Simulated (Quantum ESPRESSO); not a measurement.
Output of a Quantum ESPRESSO run (abridged):

```
     Message from routine setup:
     using ibrav=0 with symmetry is DISCOURAGED, use correct ibrav instead
     G-vector sticks info
     --------------------
     sticks:   dense  smooth     PW     G-vecs:    dense   smooth      PW
     Sum        1151     571    181                24835     8685    1553

     bravais-lattice index     =            0
     lattice parameter (alat)  =       6.9273  a.u.
     unit-cell volume          =     255.9021 (a.u.)^3
     number of atoms/cell      =            1
     number of atomic types    =            1
     number of electrons       =         9.00
     number of Kohn-Sham states=            9
     kinetic-energy cutoff     =      40.0000  Ry
     charge density cutoff     =     320.0000  Ry
     scf convergence threshold =      1.0E-10
     mixing beta               =       0.7000
     number of iterations used =            8  plain     mixing
     Exchange-correlation=  SLA  PW   PBX  PBC
                           (   1   4   3   4   0   0   0)

     crystal axes: (cart. coord. in units of alat)
               a(1) = (  -0.577350   0.577350   0.577350 )
               a(2) = (   0.577350  -0.577350   0.577350 )
               a(3) = (   0.577350   0.577350  -0.577350 )

     reciprocal axes: (cart. coord. in units 2 pi/alat)
               b(1) = (  0.000000  0.866025  0.866025 )
               b(2) = (  0.866025  0.000000  0.866025 )
               b(3) = (  0.866025  0.866025  0.000000 )

     ./na_pbe_v1.5.uspp.F.UPF
     Pseudo is Ultrasoft, Zval =  9.0
     Using radial grid of  819 points,  5 beta functions with:
     Q(r) pseudized with  8 coefficients,  rinner =    1.250   1.250   1.250
                                                       1.250   1.250

     atomic species   valence    mass     pseudopotential
     Na                9.00    22.98980     Na( 1.00)

     48 Sym. Ops., with inversion, found

   Cartesian axes

     site n.     atom                  positions (alat units)
         1        Na     tau(   1) = (   0.0000000   0.0000000   0.0000000  )

     number of k points=    35  Methfessel-Paxton smearing, width (Ry)=  0.0147
                       cart. coord. in units 2pi/alat
        k(    1) = (   0.0000000   0.0000000   0.0000000), wk =   0.0027435
        k(    2) = (   0.0962250   0.0962250   0.0000000), wk =   0.0329218
        k(    3) = (   0.1924501   0.1924501   0.0000000), wk =   0.0329218
   [... 32 lines left out ...]

     Dense  grid:    24835 G-vectors     FFT dimensions: (  40,  40,  40)

     Smooth grid:     8685 G-vectors     FFT dimensions: (  27,  27,  27)

     Initial potential from superposition of free atoms

     starting charge       8.9937, renormalised to       9.0000

     Self-consistent Calculation

     iteration #  1     ecut=    40.00 Ry     beta= 0.70
     Davidson diagonalization with overlap
     ethr =  1.00E-02,  avg # of iterations =  6.5

     Threshold (ethr) on eigenvalues was too large:
     Diagonalizing with lowered threshold

     Davidson diagonalization with overlap
     ethr =  9.90E-06,  avg # of iterations =  7.4

     total energy              =     -95.34569752 Ry
     estimated scf accuracy    <       0.00088600 Ry

     iteration #  2     ecut=    40.00 Ry     beta= 0.70
     Davidson diagonalization with overlap
     ethr =  9.84E-06,  avg # of iterations =  2.0

     total energy              =     -95.34580795 Ry
     estimated scf accuracy    <       0.00009664 Ry

     iteration #  3     ecut=    40.00 Ry     beta= 0.70
     Davidson diagonalization with overlap
     ethr =  1.07E-06,  avg # of iterations =  1.4

     total energy              =     -95.34581679 Ry
     estimated scf accuracy    <       0.00000556 Ry

   [... 2 blocks of this kind left out ...]

     iteration #  6     ecut=    40.00 Ry     beta= 0.70
     Davidson diagonalization with overlap
     ethr =  7.21E-12,  avg # of iterations =  2.1

     total energy              =     -95.34581719 Ry
     estimated scf accuracy    <          2.0E-10 Ry

     iteration #  7     ecut=    40.00 Ry     beta= 0.70
     Davidson diagonalization with overlap
     ethr =  2.19E-12,  avg # of iterations =  2.0

     End of self-consistent calculation

          k = 0.0000 0.0000 0.0000 (  1061 PWs)   bands (ev):

   -51.5169 -23.4228 -23.4228 -23.4228  -1.7269  13.0934  13.0934  13.0935
    14.0776

          k = 0.0962 0.0962 0.0000 (  1085 PWs)   bands (ev):

   -51.5167 -23.4266 -23.4241 -23.4227  -1.5132  10.8896  12.0596  12.3919
    12.8904

   [... 33 blocks of this kind left out ...]

     the Fermi energy is     1.5016 ev

!    total energy              =     -95.34581719 Ry
     estimated scf accuracy    <          4.2E-11 Ry
     smearing contrib. (-TS)   =       0.00000192 Ry
     internal energy E=F+TS    =     -95.34581911 Ry

     The total energy is F=E-TS. E is the sum of the following terms:
     one-electron contribution =     -89.06788933 Ry
     hartree contribution      =      44.88246600 Ry
     xc contribution           =     -14.30845913 Ry
     ewald contribution        =     -36.85193665 Ry

     convergence has been achieved in   7 iterations

     Forces acting on atoms (cartesian axes, Ry/au):

     atom    1 type  1   force =     0.00000000    0.00000000    0.00000000

     Total force =     0.000000     Total SCF correction =     0.000000

          total   stress  (Ry/bohr**3)                   (kbar)     P=       -1.92
  -0.00001304   0.00000000   0.00000000           -1.92        0.00        0.00
   0.00000000  -0.00001304   0.00000000            0.00       -1.92        0.00
   0.00000000   0.00000000  -0.00001304            0.00        0.00       -1.92

   JOB DONE.
```

Q: Write an input that gives this output.

A: Other spellings and defaults could give the same log, and not every line can be read from it. The input that was run (DFT, PBE, plane waves, SSSP 1.1.2 efficiency (PBE) pseudopotentials):

```fortran
&CONTROL
 calculation = 'scf'
 prefix = 'na'
 outdir = './tmp/'
 pseudo_dir = './'
 tprnfor = .true.
 tstress = .true.
/
&SYSTEM
 ibrav = 0
 nat = 1
 ntyp = 1
 ecutwfc = 40
 ecutrho = 320
 occupations = 'smearing'
 smearing = 'methfessel-paxton'
 degauss = 0.0147
/
&ELECTRONS
 conv_thr = 1.0d-10
/
ATOMIC_SPECIES
Na    22.9898  na_pbe_v1.5.uspp.F.UPF
CELL_PARAMETERS {bohr}
  -3.999490070     3.999490070     3.999490070
   3.999490070    -3.999490070     3.999490070
   3.999490070     3.999490070    -3.999490070
ATOMIC_POSITIONS {crystal}
Na    0.000000000    0.000000000    0.000000000
K_POINTS {automatic}
9 9 9  0 0 0
```

The starting cell comes from a database of computed structures (which also holds hypothetical and non-ambient phases and stackings), without a prior relaxation at this level. Its lattice was rescaled by a random factor within 2.5 % of one.
